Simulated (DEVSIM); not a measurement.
Structure: TaN/Ta2O5/SiO2/n-Si capacitor, at 300 K.

```csv
layer (left to right),material,thickness (nm),Nd (cm⁻³)
1,Ta2O5,4.60,-
2,SiO2,0.900,-
3,Si,4400,8.5e14
```

Metal gate on the left, work function 4.4 eV. Fixed charge at the semiconductor interface 2e12 cm⁻² (in units of +e); no interface traps.

Constants are typed, rounded textbook-type inputs, not results; the design itself was drawn at random and stands for no fabricated device. Values at 300 K.

| parameter | Ta2O5 | SiO2 | Si |
|---|---|---|---|
| gap (eV) | 4.4 | 9 | 1.124 |
| affinity (eV) | 3.3 | 0.9 | 4.05 |
| permittivity | 24 | 3.9 | 11.7 |
| Nc (cm⁻³) | - | - | 2.86e19 |
| Nv (cm⁻³) | - | - | 3.1e19 |

DEVSIM, 1D Poisson equation in equilibrium, Boltzmann statistics, complete ionisation; no quantum confinement or tunnelling. Metal contacts follow the ideal Schottky-Mott rule: no Fermi-level pinning, no interface dipoles.

Task: Tabulate band edges, carrier densities and field at -0.5 V on the gate.

Result: Energies count from the Fermi level of the right contact; mesh points crowd at the junctions.

```tsv
x (μm)	Ec (eV)	Ev (eV)	n (cm⁻³)	p (cm⁻³)	field (V/cm)
0.000	1.600	-2.800	< 1e2	< 1e2	-160000
0.001225	1.581	-2.819	< 1e2	< 1e2	-160000
0.002880	1.555	-2.845	< 1e2	< 1e2	-160000
0.004271	1.534	-2.866	< 1e2	< 1e2	-160000
0.005155	3.874	-5.126	< 1e2	< 1e2	-960000
0.006142	0.691	-0.433	7.1e7	1.6e12	-10000
0.008405	0.689	-0.435	7.7e7	1.5e12	-10000
0.01678	0.680	-0.444	1.1e8	1.1e12	-10000
0.03336	0.664	-0.460	2.0e8	5.7e11	-9800
0.06978	0.629	-0.495	7.9e8	1.5e11	-9400
0.1570	0.552	-0.572	1.5e10	7.6e9	-8200
0.4558	0.365	-0.759	2.1e13	5500000	-4300
1.058	0.272	-0.852	7.8e14	150000	-170
2.350	0.269	-0.855	8.5e14	140000	≈ 0
3.734	0.269	-0.855	8.5e14	140000	≈ 0
4.118	0.269	-0.855	8.5e14	140000	≈ 0
4.279	0.269	-0.855	8.5e14	140000	≈ 0
4.352	0.269	-0.855	8.5e14	140000	≈ 0
4.388	0.269	-0.855	8.5e14	140000	≈ 0
4.399	0.269	-0.855	8.5e14	140000	≈ 0
4.403	0.269	-0.855	8.5e14	140000	≈ 0
4.405	0.269	-0.855	8.5e14	140000	≈ 0
```
